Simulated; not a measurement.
Take AlN in the rock salt structure (space group Fm-3m, No. 225; a = 4.0452 Å; a cell from a computed database, its experimental status unchecked) as the base. Axes: x, y, z lie along the cube axes.

Levels (PAW): PBEsol (420 eV, scalar-relativistic without spin-orbit coupling); r2SCAN (500 eV, without spin-orbit coupling).

Its gap is 4.55 eV with PBEsol and 5.47 eV with r2SCAN.

One thing is altered: tensor shear ε_xy = −2.89 % (engineering shear γ = -0.0578), atoms relaxed at fixed cell.

With PBEsol the gap becomes 3.44 eV.

Problem. If the r2SCAN correction stayed the same, what would the r2SCAN gap be, and what does the r2SCAN run give?

Solution. A rigid correction of +0.92 eV gives 4.36 eV. The r2SCAN run gives 4.29 eV, so the correction itself changes by -0.07 eV.

Single points use the geometry relaxed with PBEsol. The cells carry an imposed strain or load. No phonon test of stability was made. This is not the structure that AlN has at room temperature and ambient pressure.
